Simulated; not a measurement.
## Converging the k-point mesh at a smearing width of 0.3 eV: Sn (R-3m, 2 atoms in the cell)

```yaml
crystal:
  lattice:
    - [0.00000, 3.25423, 3.25423]
    - [3.25423, 0.00000, 3.25423]
    - [3.25423, 3.25423, 0.00000]
  atoms:
    - { symbol: Sn, position: [0.00443, 0.00443, 0.00443] }
    - { symbol: Sn, position: [0.25000, 0.25000, 0.25000] }
```

Level of theory: PBE (plane waves, PAW).

Base settings: basis.ecutwfc = 420 eV; kpoints.mp_grid.grid = 7 7 7; hamiltonian.xc = pbe; hamiltonian.pseudopotentials = {kind: paw} (the program's default PAW files); scf.occupations.method = fermi_dirac; scf.occupations.width = 0.02 eV.

In this ladder: scf.occupations.width = 0.3 eV.

Only quantities that move along the ladder and can be compared are tabulated.

The count of work is k-points × plane waves × bands × iterations; it is no time. 

The starting cell has typed, rounded lattice constants, without a prior relaxation at this level. Its lattice was rescaled by up to half a per cent. One atom was moved a little off its site on purpose. The program's pressure includes its estimate of the finite-basis (Pulay) stress.

Steps (kpoints.mp_grid.grid): 3 3 3; 4 4 4; 5 5 5; 6 6 6; 7 7 7; 8 8 8; 10 10 10; 14 14 14; 17 17 17; 21 21 21.

Question: What is the coarsest kpoints.mp_grid.grid that holds the free energy within 2 meV/atom of the last step, with all finer ones?

Answer: 8 8 8, at 0.073 of the last step's count of work; the step before is off by 2.6 meV/atom.

Question: What is the coarsest kpoints.mp_grid.grid that holds the forces within 0.005 eV/Å of the last step, with all finer ones?

Answer: 8 8 8, at 0.073 of the last step's count of work; the step before is off by 0.006 eV/Å.

Question: What is the coarsest kpoints.mp_grid.grid that holds the pressure within 0.1 GPa of the last step, with all finer ones?

Answer: 7 7 7, at 0.049 of the last step's count of work; the step before is off by 0.15 GPa.

| kpoints.mp_grid.grid | free energy less the last step's (meV/atom) | pressure (GPa) | largest difference of a force vector from the last step's (eV/Å) | count of work / last |
|---|---|---|---|---|
| 3 3 3 | 234.22 | 5.19 | 0.052 | 0.0077 |
| 4 4 4 | 71.66 | 3.92 | 0.027 | 0.015 |
| 5 5 5 | 23.43 | 3.47 | 0.017 | 0.018 |
| 6 6 6 | 7.86 | 3.29 | 0.010 | 0.036 |
| 7 7 7 | 2.58 | 3.21 | 0.006 | 0.049 |
| 8 8 8 | 0.81 | 3.17 | 0.003 | 0.073 |
| 10 10 10 | 0.05 | 3.14 | 0.001 | 0.13 |
| 14 14 14 | 0.00 | 3.14 | 0.000 | 0.32 |
| 17 17 17 | 0.00 | 3.14 | 0.000 | 0.55 |
| 21 21 21 | 0.00 | 3.14 | 0.000 | 1.0 |

Keys are those of the program.
